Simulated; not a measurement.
The starting structures come from a database of crystals and need not be the phases stable at ambient conditions.

 Where the default PAW files enter, the runs use the earlier of the program's two default sets.

Here is the system:

```
CELL_PARAMETERS angstrom
      5.07663     0.00000     0.00000
     -0.13299     7.32233     0.00000
      0.00000     0.00000     6.81857
ATOMIC_POSITIONS crystal
  Ge 0.00000 0.00000 0.00000
  Ge 0.50000 0.50000 0.50000
  Se 0.51552 0.20095 0.17428
  Se 0.48448 0.79905 0.82572
  Se 0.98448 0.29905 0.67428
  Se 0.01552 0.70095 0.32572
  O  0.30164 0.01420 0.16179
  O  0.69836 0.98580 0.83821
  O  0.19836 0.48580 0.66179
  O  0.80164 0.51420 0.33821
  O  0.45241 0.25644 0.41481
  O  0.54759 0.74356 0.58519
  O  0.04759 0.24356 0.91481
  O  0.95241 0.75644 0.08519
  O  0.79912 0.08344 0.21666
  O  0.20088 0.91656 0.78334
  O  0.70088 0.41656 0.71666
  O  0.29912 0.58344 0.28334
```

Space group of this cell: P2_1/c. The cell is taken as given; by r2SCAN its mean pressure is -0.8 GPa.

Transport runs along the normal of the first two printed cell vectors.

No gap correction and no spin-orbit coupling; mid-gap values are interpolated between computed energies.

Q: Compute, with r2SCAN run with an electronic-structure code, the band gap and the smallest decay constant κ at mid-gap.

A: Gap 4.71 eV on a 6×4×6 mesh; κ = 0.551 1/Å, at the zone centre.
